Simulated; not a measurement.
For a hypothetical ordered cell of BaNbO2N (P4/mmm, No. 123, 5 atoms in the cell; start mp-1227828), with all nitrogen in straight Nb–N–Nb chains along c, whereas the real compound is cubic on average with O and N disordered over the anion sites, PBEsol (PAW) gives:

| Property | Result |
|---|---|
| equilibrium lattice constant a | 4.086 Å |
| c axis length | 4.088 Å |
| bulk modulus | 191 GPa |
| band gap | 0.00 eV |

**Question.** What does r²SCAN (plane waves, PAW) give for the same quantities?

**Answer.** 
- lattice constant a: 4.117 Å (rises by 0.8 %)
- lattice parameter c: 4.099 Å (rises by 0.3 %)
- bulk modulus: 191 GPa (stays essentially unchanged)
- band gap: 0.24 eV (goes up by 0.24 eV)

Changes are worked out from the printed values.

Unless a cell is named, each level is at its own relaxed cell (PBEsol 13.65, r²SCAN 13.89 Å³/atom).

Spin–orbit coupling is included only where a level's name says +SOC; with heavier elements it mostly lowers gaps and can invert bands. A gap of zero means that the bands touch or overlap. Density-functional gaps are differences of (generalised) Kohn–Sham levels.

Caveats: the bulk modulus is −V dP/dV from two relaxed cells at ±2 % in volume (PBEsol, r²SCAN); the relaxation could not lower the start's symmetry, so the cell can be a saddle point above a distorted one (PBEsol, r²SCAN). The program's density-functional and Hartree–Fock values are scalar-relativistic unless marked +SOC, with PAW data made under PBE.

A start named mp-… is a Materials Project structure, which need not be a measured phase.
